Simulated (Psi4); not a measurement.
Psi4 1.11, HF/def2-tzvp, scf_type pk: Al(H)(Br)(Me) ([CH3][AlH][Br]), 7 atoms. The geometry is a generated start, not checked to be a minimum at this level.

- task = energy
- method = scf
- basis = def2-tzvp
- memory = 7 GB
- e_convergence = 1e-08
- d_convergence = 1e-07
- guess = auto, which took SAD (default)
- diis_max_vecs = 10 (default)
- scf_initial_accelerator = adiis (default)
- basis functions = 140

```xyz
7

Al    -0.5881     0.4666    -0.6681
H     -1.7044    -0.1223    -1.5412
Br    -0.3237     2.6778    -1.0683
C      0.4865    -0.5890     0.6170
H      0.7273    -0.0142     1.5221
H      1.4451    -0.9259     0.2001
H     -0.0428    -1.4930     0.9385
```

The reference run uses exact four-centre integrals (scf_type = pk). Each setting ran once; only counts and results are compared.

Settings tried, all else as in the reference:
- scf_type = dfdirj+cosx, cosx_radial_points_final = 75, cosx_spherical_points_final = 302
- scf_type = dfdirj+cosx, cosx_radial_points_final = 50, cosx_spherical_points_final = 194
- scf_type = dfdirj+snlink
- scf_type = cd, cholesky_tolerance = 0.0001 (default)
- scf_type = dfdirj+link
- scf_type = cd, cholesky_tolerance = 1e-05
- scf_type = cd, cholesky_tolerance = 0.001
- scf_type = cd, cholesky_tolerance = 1e-06
- scf_type = mem_df
- scf_type = dfdirj+cosx, cosx_radial_points_final = 25, cosx_spherical_points_final = 50
- scf_type = dfdirj+cosx
- scf_type = cd, cholesky_tolerance = 0.01

Which settings reproduce the reference to 1.0 meV/atom in energy?

Within it: scf_type = cd, cholesky_tolerance = 1e-05; scf_type = cd, cholesky_tolerance = 1e-06; scf_type = mem_df; scf_type = dfdirj+snlink; scf_type = dfdirj+link. At the edge (between 0.75 and 1.33 times the tolerance): scf_type = dfdirj+cosx, cosx_radial_points_final = 75, cosx_spherical_points_final = 302. Outside: scf_type = dfdirj+cosx; scf_type = dfdirj+cosx, cosx_radial_points_final = 50, cosx_spherical_points_final = 194; scf_type = cd, cholesky_tolerance = 0.0001 (default); scf_type = cd, cholesky_tolerance = 0.001; scf_type = dfdirj+cosx, cosx_radial_points_final = 25, cosx_spherical_points_final = 50; scf_type = cd, cholesky_tolerance = 0.01.

```csv
setting,energy against the reference
"scf_type = cd, cholesky_tolerance = 1e-05",+0.024 meV/atom
"scf_type = cd, cholesky_tolerance = 1e-06",+0.074 meV/atom
scf_type = mem_df,+0.23 meV/atom
scf_type = dfdirj+snlink,−0.24 meV/atom
scf_type = dfdirj+link,−0.25 meV/atom
"scf_type = dfdirj+cosx, cosx_radial_points_final = 75, cosx_spherical_points_final = 302",+1.1 meV/atom
scf_type = dfdirj+cosx,−3.2 meV/atom
"scf_type = dfdirj+cosx, cosx_radial_points_final = 50, cosx_spherical_points_final = 194",+3.3 meV/atom
"scf_type = cd, cholesky_tolerance = 0.0001 (default)",+4.9 meV/atom
"scf_type = cd, cholesky_tolerance = 0.001",+38 meV/atom
"scf_type = dfdirj+cosx, cosx_radial_points_final = 25, cosx_spherical_points_final = 50",+110 meV/atom
"scf_type = cd, cholesky_tolerance = 0.01",+490 meV/atom
```

Total energies are compared; such shifts often cancel in part in energy differences. The DFDIRJ builders fit J, which adds its shift to that of exchange. Psi4 runs the final COSX grid once, on the density of the start grid. Also tried and not ranked: scf_type = direct (same energy as a listed run). The tolerance is a choice made for this comparison.
